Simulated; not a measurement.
Lattice parameter a of CsCl-type CaO (model structure) at several levels of theory

No measured value is used here.

```csv
level (code),value (Å)
LDA,2.848
PBE,2.934
PBEsol,?
r²SCAN,2.903
HSE06,2.907
```

Task: Complete the blanks.

Result: 
- PBEsol, value (Å): 2.888

The crystal is an insulator at every level here. K meshes differ between the levels. The program's density-functional and Hartree–Fock values are scalar-relativistic unless marked +SOC, with PAW data made under PBE.

A model structure was made by putting elements into a prototype or built by hand; it is no filed structure, need not be a known phase, and can be a saddle point held by its symmetry.
